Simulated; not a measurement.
## Dissociation and addition of adsorbates on Cu surfaces

Thin periodic slabs, each step in the surface cell of its own model. All values below come from PBE-D3(BJ) (plane waves to 420 eV, PAW). Barriers come from a climbing-image nudged elastic band between relaxed ends, or a saddle search from its top (force threshold 0.05 eV/Å), without zero-point or thermal terms. Cells are small and meshes coarse, so shifts of a tenth of an eV or more with better settings are possible. Spin is allowed only where an open shell was expected (on metallic slabs mostly not); no spin-orbit coupling or Hubbard U; the tops for CF2, CH4 and H2S each have one imaginary mode among the vibrations computed; each end was relaxed from one prepared geometry.

```
step                                                                                                                                                                                                                                                                               adsorption (eV)  reaction energy (eV)  barrier (eV)
---------------------------------------------------------------------------------------------------------------------------------------------------------------------------------------------------------------------------------------------------------------------------------  ---------------  --------------------  ------------
Cu(111): the adsorbed fragment of CF2 loses a further F (ending with Cu(6)-C(a0), Cu(9)-F(a2), Cu(12)-F(a2), Cu(18)-F(a2), Cu(24)-F(a1)), starting from the product of an earlier step (CF2 dissociates at its C-F bond, F on Cu and C on Cu (to a Cu site 2.5 Å from the first))                -                  0.77          1.95
Cu(111): CH4 dissociates at its C-H bond, C on Cu and H on Cu (ending with Cu(0)-H(a1), Cu(6)-H(a1), Cu(12)-C(a0), Cu(15)-C(a0), Cu(15)-H(a1), Cu(21)-C(a0))                                                                                                                                     -                  0.68          1.45
Cu(111): the adsorbed fragment of H2S loses a further H (ending with Cu(3)-H(a2), Cu(12)-S(a0), Cu(21)-H(a2), Cu(24)-H(a2)), starting from the product of an earlier step (H2S dissociates at its S-H bond, S on Cu and H on Cu (to a Cu site 2.5 Å from the first))                             -                 -0.43          0.35
Cu(111): SiH3 dissociates at its Si-H bond, H on Cu and Si on Cu (ending with Cu(15)-H(a1), Cu(18)-Si(a0), Cu(21)-H(a1), Cu(24)-H(a1))                                                                                                                                                       -2.54                  0.10             ?
```

Complete the blanks.


- Cu(111): SiH3 dissociates at its Si-H bond, H on Cu and Si on Cu (ending with Cu(15)-H(a1), Cu(18)-Si(a0), Cu(21)-H(a1), Cu(24)-H(a1)), barrier (eV): 0.34
